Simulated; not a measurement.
# Effective masses and thermopower of CuI under load (space group P4/nmm)

Consider the following.

```xyz
4
Lattice="3.9816 0.0000 0.0000 0.0000 3.9816 0.0000 0.0000 0.0000 5.7484" Properties=species:S:1:pos:R:3 pbc="T T T"
Cu     1.9908     1.9908     0.0000
Cu     0.0000     0.0000     0.0000
I      1.9908     0.0000     1.6632
I      0.0000     1.9908     4.0852
```

All values below come from PBEsol+D3BJ with spin-orbit coupling, rigid bands (plane waves, PAW). Condition of this run: uniaxial stress zz = 1 GPa (compression positive) (the target of the relaxation). Geometry: cell and atoms relaxed with PBEsol+d3bj, then loaded as said.

The band gap comes out as 1.22 eV and the electron conductivity mass (300 K, dilute) is 0.168 (x), 0.168 (y), 0.27 (z) mₑ. The hole conductivity mass (300 K, dilute) is 0.32 (x), 0.32 (y), 0.57 (z) mₑ, the effective density of states N_c (300 K) is 2.1e18 cm⁻³ and the effective density of states N_v (300 K) is 5.2e18 cm⁻³. The density-of-states mass, electrons is 0.192 mₑ, the density-of-states mass, holes is 0.35 mₑ and the Seebeck coefficient, n-type 1e19 cm⁻³, 300 K is -112 μV/K. The Seebeck coefficient, p-type 1e19 cm⁻³, 300 K comes out as 173 μV/K.

Rigid bands; masses and Seebeck coefficients take one relaxation time τ for all states and one kind of carrier; polarons and phonon drag are left out. Geometry: cell and atoms relaxed with PBEsol+D3(BJ).

PBEsol usually gives too small a gap. This tetragonal cell isn't the zincblende phase that CuI takes at ambient conditions.
